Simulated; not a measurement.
Structures of equal composition on the (111)B surface of 3C silicon carbide (C plane on top): 2x2 C adatom at H3; 2x2 C adatom at T1; 2x2 C adatom at T4. The slabs share one bottom face, and each structure is named by its start. These are constructed structures in small cells; real faces may alloy, dewet or reconstruct in larger ones, and not all known structures of the face are among them. Slabs of about 11 Å with all that they carry, Fermi-Dirac smearing of 0.025 eV. Bottom of the slabs: H caps. Relaxed from the named starts with such symmetry as they have, on meshes of like density; energies extrapolated to zero smearing; no spin-orbit coupling, no U. All three ran without spin, so a structure with unpaired electrons in dangling bonds, as the adatom at T1 may have, can come out too high.

Host crystal: 3C silicon carbide, with a band gap (PBE, scalar-relativistic without spin-orbit coupling).

All values below come from r2SCAN, at the PBE geometry (plane waves to 500 eV, PAW).

### Question
Put the candidates in order of energy per 1x1 cell, lowest first, for r2SCAN without spin polarisation, at the PBE geometry.

### Answer
2x2 C adatom at H3 (0.000 eV), 2x2 C adatom at T1 (0.243 eV, no gap over 0.04 eV on the mesh), 2x2 C adatom at T4 (0.341 eV (3 C–C bonds formed))
